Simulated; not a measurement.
The reference is CsSnI₃ in the cubic perovskite structure (space group Pm-3m, No. 221; a = 6.2712 Å).

(Cell as relaxed with PBE, with a residual pressure of 0.11 GPa; at zero pressure the cell and its gap would be slightly larger.)

Levels (PAW, earlier PAW set): PBE (420 eV, no SOC); r2SCAN (500 eV, spin-orbit coupling left out).

Each level relaxes its own structure.

```
base                      PBE    r2SCAN
-------------------  --------  --------
volume per atom      49.33 Å³  48.25 Å³
lattice parameter a   6.271 Å   6.225 Å
band gap              0.45 eV   0.46 eV
```

Now apply this change: a negative pressure, −2 GPa.

```json
[
 {"quantity": "lattice parameter a", "PBE": "6.745 Å", "r2SCAN": "6.588 Å"},
 {"quantity": "shift of the gap caused by the change", "PBE": "+0.70 eV", "r2SCAN": "+0.67 eV"},
 {"quantity": "electron mass (degenerate bands, along [100])", "PBE": "0.077, 1.00, 1.00 mₑ (at R)", "r2SCAN": "0.067, 0.97, 0.97 mₑ (at R)"}
]
```

PBE's lattice parameter a lies 0.157 Å above r2SCAN's (2.4 %); the two shifts of the gap are too close to rank, since PBE's base cell is still slightly compressed. Neither level is exact; r2SCAN is the comparison here, not a measurement.

With I present, leaving out spin-orbit coupling can change the band edges. Load acts through the strain it causes; cell and atoms are relaxed under it. Masses are band curvatures over ±0.01 Å⁻¹ around the edge. No phonon test of stability was made. Many cubic perovskites are stable only at high temperature; tilts and polar distortions were not tested.
